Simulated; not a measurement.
Step 1 of the relaxation of Si on the As site + Si on the B site in zinc-blende BAs, charge 0: positions (Å) and forces (eV/Å). Method: PBE, PAW (plane waves to 420 eV). 2×2×2 shifted k-points, no spin polarisation. The relaxation began from host sites, with small random moves.

```
64
Lattice="9.6190 0.0000 0.0000 0.0000 0.0000 -9.6190 0.0000 9.6190 0.0000" Properties=species:S:1:pos:R:3:forces:R:3 pbc="T T T"
B      0.0169    -0.0142    -0.0558   -0.5212    0.1917    0.5911
Si     0.0260     2.4482    -2.3726   -1.0334    1.1576    1.1306
B      2.4615     2.3926     0.0153   -1.0473   -0.0455   -0.5362
B      2.4111    -0.0568    -2.4230    0.0391    0.8632    0.5109
Si     1.2456     3.6361    -1.1724    2.7092    2.4567    2.5004
As     1.1579     1.2171    -3.5696    3.5829   -3.7236   -3.5738
As     3.6596     1.1735    -1.1994   -0.9705    0.2911   -0.1113
As     3.6533     3.6452    -3.6026   -1.1178   -0.6531    0.0079
B     -0.0253     4.8277    -0.0513    0.8852   -0.6622    0.6125
B     -0.0056     7.2148    -2.3977   -0.0027   -0.0900    0.2009
B      2.3964     7.2153     0.0032    0.1890   -0.0087    0.0996
B      2.3689     4.8140    -2.4526    0.7928   -0.5530    1.1332
As     1.2066     8.4142    -1.1948    0.0702   -0.3349   -0.4047
As     1.2465     6.0150    -3.5666   -1.1354    0.2457   -0.9286
As     3.6034     6.0185    -1.1975   -0.2054   -0.2191   -0.3962
As     3.6161     8.4171    -3.6076    0.0345   -0.2392   -0.3093
B      0.0015    -0.0043    -4.8017   -0.1832    0.1417   -0.1110
B      0.0036     2.4025    -7.2221   -0.0392   -0.0324    0.0303
B      2.3450     2.4092    -4.8067    0.9753    0.2255    0.2001
B      2.4070    -0.0078    -7.2181   -0.2792    0.0519   -0.0380
As     1.1990     3.6138    -6.0169   -0.3807    0.1337    0.0254
As     1.1476     1.1820    -8.4302    1.3082    0.2607   -0.0186
As     3.6022     1.2098    -6.0108   -0.3015   -0.1290    0.0789
As     3.6013     3.6011    -8.4200    0.2652    0.0540    0.1025
B     -0.0581     4.8223    -4.8016    1.2983    0.2645   -0.1065
B      0.0050     7.2152    -7.2068    0.0577    0.0752   -0.0331
B      2.4080     7.2115    -4.8016    0.0065    0.0212   -0.1222
B      2.4074     4.8099    -7.2228   -0.0470    0.0206    0.0413
As     1.2009     8.4201    -6.0037    0.2531   -0.0941    0.0358
As     1.1975     6.0170    -8.4221   -0.2008   -0.1994   -0.0466
As     3.6123     6.0052    -6.0148   -0.1640    0.0882    0.0936
As     3.6110     8.4087    -8.4186   -0.2093    0.1026    0.0772
B      4.8024    -0.0052     0.0019    0.4703   -0.1855    0.1095
B      4.8135     2.3994    -2.3987    0.2179    0.0550   -0.1949
B      7.2477     2.3573    -0.0150   -0.7317    0.8172    0.4541
B      7.2073    -0.0058    -2.4044   -0.2887   -0.1872   -0.2503
As     6.0174     3.6001    -1.2015    0.1674   -0.0216    0.0992
As     6.0160     1.1984    -3.6140   -0.0629    0.1222    0.0745
As     8.3589     1.1902    -1.2132   -1.3716   -2.5683    1.8479
As     8.3936     3.6617    -3.6169   -2.2964    1.5032   -2.0323
B      4.8110     4.8091    -0.0089    0.0113    0.0183    0.2132
B      4.8145     7.2214    -2.4026   -0.0642   -0.0967    0.1018
B      7.2118     7.2127     0.0085   -0.1558    0.2105    0.0848
B      7.2443     4.8396    -2.3624   -0.6615   -0.1447   -0.1932
As     6.0051     8.4114    -1.1995    0.1591   -0.0006    0.1111
As     6.0171     6.0115    -3.5998    0.0864    0.1130    0.0782
As     8.4018     6.0117    -1.1442    0.2407    0.5232   -0.8541
As     8.4131     8.4244    -3.6100    0.1079   -0.2573    0.1474
B      4.8175    -0.0019    -4.8059   -0.1450    0.1166   -0.1172
B      4.8009     2.4066    -7.2162    0.1268    0.1753    0.0880
B      7.2101     2.4054    -4.8174   -0.0087    0.0162    0.1084
B      7.2140    -0.0089    -7.2156   -0.0084    0.1970    0.0252
As     6.0120     3.5981    -6.0116   -0.0551    0.2148   -0.0866
As     6.0127     1.2113    -8.4164   -0.0268   -0.3307    0.0490
As     8.4215     1.2099    -6.0117   -0.0436   -0.1020   -0.0406
As     8.4547     3.5790    -8.4535   -0.4747    0.5671    0.3597
B      4.8104     4.8121    -4.8009    0.3979    0.0249   -0.3118
B      4.8018     7.2140    -7.2095    0.1205   -0.0718   -0.0830
B      7.2210     7.2151    -4.8036   -0.1413    0.0029   -0.0934
B      7.2179     4.8017    -7.2116    0.1324   -0.2038   -0.2371
As     6.0051     8.4107    -6.0122    0.1384    0.0052    0.0251
As     6.0166     6.0188    -8.4134   -0.1203   -0.2290    0.0779
As     8.4243     6.0135    -6.0075   -0.3426    0.1245   -0.2315
As     8.4230     8.4198    -8.4220   -0.0062   -0.0692   -0.0647
```

The cell's energy here lies 2.08 eV above the relaxed end, reached after 5 steps.
